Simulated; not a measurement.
Take Bi in the A7 type structure (space group R-3m, No. 166; a = 4.5216 Å, c = 12.0282 Å (hexagonal axes); layered) as the base.

Structures relaxed with plane-wave PAW DFT at the r2SCAN+rVV10 level (unnamed code 500 eV), no spin-orbit coupling, earlier PAW set.

Base:

Simulated powder pattern, Cu Kα1, λ = 1.54056 Å (kinematic, ideal powder, no thermal factors, no anomalous dispersion; the 8 strongest lines at most, above 2 %, up to 2θ = 90°):

```json
[
 {"2θ (°)": "27.15", "I/Imax (%)": "100", "hkl": "(012)"},
 {"2θ (°)": "37.69", "I/Imax (%)": "38", "hkl": "(104)"},
 {"2θ (°)": "39.84", "I/Imax (%)": "39", "hkl": "(110)"},
 {"2θ (°)": "48.88", "I/Imax (%)": "21", "hkl": "(202)"},
 {"2θ (°)": "56.00", "I/Imax (%)": "12", "hkl": "(024)"},
 {"2θ (°)": "61.80", "I/Imax (%)": "15", "hkl": "(116)"},
 {"2θ (°)": "64.82", "I/Imax (%)": "18", "hkl": "(122)"},
 {"2θ (°)": "70.91", "I/Imax (%)": "13", "hkl": "(214)"}
]
```

One thing is altered: H takes the place of Bi on all its sites, then cell and atoms are relaxed.

Q: Where do the lines fall after the change?

A: 
Simulated powder pattern, Cu Kα1, λ = 1.54056 Å (kinematic, ideal powder, no thermal factors, no anomalous dispersion; the 8 strongest lines at most, above 2 %, up to 2θ = 90°):

| 2θ (°) | d (Å) | I/Imax (%) | hkl |
|---|---|---|---|
| 36.58 | 2.455 | 100 | (003) |
| 53.79 | 1.703 | 12 | (101) |
| 58.32 | 1.581 | 7.6 | (012) |

The indices refer to each structure's own conventional cell; one index is shown for lines that coincide.

No phonon test of stability was made. As relaxed here, H is a hypothetical phase, not in the database extracts checked: flat honeycomb layers in which each atom has three equal neighbours at 1.167 Å, whereas real solid hydrogen at ordinary pressure consists of H2 molecules. H changed shape or symmetry markedly on relaxing and may have left the parent's structure type.
